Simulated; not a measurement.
A structure of rock-salt MgO (1 1 0) on 3C silicon carbide (1 1 0) (film strained to the substrate, started from cuts of the bulks and a machine-learned relaxation) off equilibrium:

```
CELL_PARAMETERS angstrom
      3.09713     0.00000     0.06505
      3.09713     4.38000     0.06756
     -0.91708     0.01496    27.36425
ATOMIC_POSITIONS crystal
  C  0.07067 0.23502 0.02488
  C  0.06736 0.74930 0.08281
  C  0.08356 0.24709 0.13927
  C  0.09568 0.74758 0.19586
  C  0.10250 0.24742 0.25241
  C  0.10192 0.74745 0.30889
  C  0.09663 0.24717 0.36548
  C  0.09071 0.74595 0.42195
  C  0.08125 0.24789 0.47851
  C  0.08707 0.73314 0.53613
  Si 0.31451 0.00241 0.08224
  Si 0.32224 0.48431 0.02999
  Si 0.34560 0.99766 0.19587
  Si 0.33467 0.49638 0.13981
  Si 0.35210 0.99719 0.30891
  Si 0.35283 0.49715 0.25247
  Si 0.34168 0.99539 0.42154
  Si 0.34681 0.49715 0.36542
  Si 0.33747 0.98356 0.53139
  Si 0.32838 0.50095 0.47899
  Mg 0.71605 0.08511 0.64407
  Mg 0.72531 0.57208 0.59200
  Mg 0.70485 0.08765 0.75313
  Mg 0.70662 0.58763 0.70005
  Mg 0.70570 0.08766 0.86128
  Mg 0.70491 0.58788 0.80820
  Mg 0.72595 0.07201 0.96943
  Mg 0.70932 0.58470 0.91728
  O  0.18793 0.11901 0.59359
  O  0.20577 0.59048 0.64683
  O  0.20529 0.08757 0.69937
  O  0.20503 0.58767 0.75398
  O  0.20461 0.08771 0.80726
  O  0.20627 0.58734 0.86188
  O  0.20473 0.08994 0.91453
  O  0.17963 0.61871 0.96762
```

Level of theory: PBE (plane waves to 420 eV, PAW). No spin–orbit coupling; the runs are not spin-polarised. Its k-point mesh 9×5×1, Fermi–Dirac width 0.05 eV.

What forces act on the atoms (eV/Å, in the order given), and what is the pressure?


| atom | Fx | Fy | Fz |
|---|---|---|---|
| C1 | 0.023 | 0.505 | 1.325 |
| C2 | 0.044 | 0.229 | 0.071 |
| C3 | 0.000 | 0.000 | 0.266 |
| C4 | -0.060 | 0.026 | 0.044 |
| C5 | -0.073 | -0.009 | 0.030 |
| C6 | -0.053 | -0.024 | -0.029 |
| C7 | -0.009 | 0.017 | -0.064 |
| C8 | 0.031 | 0.019 | -0.249 |
| C9 | 0.009 | 0.251 | -0.111 |
| C10 | 0.025 | 0.605 | -1.194 |
| Si11 | 0.013 | -0.304 | -0.262 |
| Si12 | 0.049 | -0.127 | -1.174 |
| Si13 | -0.063 | 0.016 | -0.057 |
| Si14 | -0.027 | 0.000 | -0.199 |
| Si15 | -0.050 | -0.001 | 0.014 |
| Si16 | -0.081 | 0.016 | -0.028 |
| Si17 | -0.034 | -0.007 | 0.191 |
| Si18 | -0.031 | 0.021 | 0.069 |
| Si19 | -0.032 | -0.170 | 1.090 |
| Si20 | -0.059 | -0.308 | 0.248 |
| Mg21 | 0.022 | 0.023 | 0.471 |
| Mg22 | 0.065 | -0.273 | 1.088 |
| Mg23 | 0.004 | 0.002 | 0.078 |
| Mg24 | 0.009 | 0.007 | 0.130 |
| Mg25 | 0.000 | 0.002 | -0.121 |
| Mg26 | -0.001 | -0.007 | -0.083 |
| Mg27 | 0.040 | -0.254 | -1.092 |
| Mg28 | 0.023 | 0.034 | -0.473 |
| O29 | 0.120 | -0.241 | -1.243 |
| O30 | 0.015 | 0.052 | -0.316 |
| O31 | 0.038 | 0.018 | -0.244 |
| O32 | 0.006 | -0.001 | -0.026 |
| O33 | 0.012 | -0.007 | 0.040 |
| O34 | -0.003 | 0.019 | 0.257 |
| O35 | 0.014 | 0.064 | 0.295 |
| O36 | 0.010 | -0.192 | 1.255 |

Pressure: -0.99 GPa.
